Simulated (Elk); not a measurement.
# Short convergence ladders for LaTe (Fm-3m, 2 atoms in the cell)

```xyz
2
Lattice="0.0000 3.2309 3.2309 3.2309 0.0000 3.2309 3.2309 3.2309 0.0000" Properties=species:S:1:pos:R:3 pbc="T T T"
La     0.0000     0.0000     0.0000
Te     3.2309     3.2309     3.2309
```

Base method: PBEsol, all-electron FP-LAPW, Elk's shipped species files, APW+lo basis with extra local orbitals (Elk).

Base settings: xctype = 22; rgkmax = 8; swidth = 0.00367493 Ha; ngridk = 4 4 4; gmaxvr = 16 1/bohr; nxlo = 2; lorbcnd = true; lmaxi = 2; maxscl = 100.

Core times come from one kind of shared machine, to one figure; runs under 30 s give none.

**Shifted k-point meshes**

In this ladder: vkloff = 0.5 0.5 0.5.

Only quantities that move along the ladder and can be compared are tabulated.

| ngridk | free energy less the last step's (meV/atom) | core time / last (rough) |
|---|---|---|
| 2 2 2 | -1.27 | – |
| 4 4 4 | 7.89 | – |
| 6 6 6 | -0.46 | – |
| 8 8 8 | -0.61 | 0.6 |
| 9 9 9 | 0.21 | 0.5 |
| 11 11 11 | 0.00 | 1 |

Coarsest ngridk that holds the free energy within 1 meV/atom of the last step, with all finer ones: 6 6 6; the step before is off by 7.9 meV/atom.

**The k-point mesh at a smearing width of 0.3 eV**

In this ladder: swidth = 0.0110248 Ha.

Only quantities that move along the ladder and can be compared are tabulated.

```tsv
ngridk	free energy less the last step's (meV/atom)
3 3 3	5.66
5 5 5	-3.11
10 10 10	-0.12
12 12 12	0.00
```

Coarsest ngridk that holds the free energy within 0.5 meV/atom of the last step, with all finer ones: 10 10 10; the step before is off by 3.1 meV/atom.

On the base run: the starting cell comes from a database of computed structures (which also holds hypothetical and non-ambient phases and stackings), without a prior relaxation at this level. Its lattice was rescaled by up to half a per cent. Values depend on the basis (sphere radii, cutoffs, local orbitals), which need not be converged. Without a gap this mesh is coarse (it stands for a supercell whose shortest vector is 18 Å).
